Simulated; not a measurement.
By hand: surface energy of the Na(110) slab, the mean of its two faces

This concerns the surface energy of the Na(110) slab, the mean of its two faces. Reaction: 16 Na (bcc) → cell A.

A: a slab of Na (bcc, Im-3m) cut along (110), 16 atoms, oblique cell of 4.20 × 3.64 Å (12.5 Å²), symmetry Cmme within 0.02 Å, 44.5 Å thick under 16 Å of vacuum, in-plane vectors held at the crystal's; planes from bottom to top: Na × 16; all atoms within 0.5 Å of the crystal's sites, in a cell too small to show a reconstruction; spin state with PBE: run without spin.

Setting: static, neutral cells (PAW) whose structures rest at the PBE level. The program runs with its default PAW set. Other levels take these structures. The lattices are those relaxed with PBE, so at other levels the solids can be strained. A dispersion term (D3(BJ), or D4 for r2SCAN) was computed beside these levels and is taken off wherever the name lacks it. The PAW files were made for PBE and serve at the other functionals too. Space groups of crystals are read within 0.01 Å.

Total energies of the cells in eV, at zero smearing width. They compare only within one column; the weights balance every element.

```csv
cell,atoms,weight,r2SCAN
A: Na(110) slab,16,+1,-23817.45854
Na (bcc),1,−16,-1488.61328
```

r2SCAN: (-23817.45854) − 16 × (-1488.61328) = 0.3539 eV; dividing by 2 × 12.468 Å² and converting at 16.022 J/m² per eV/Å² gives 0.23 J/m².
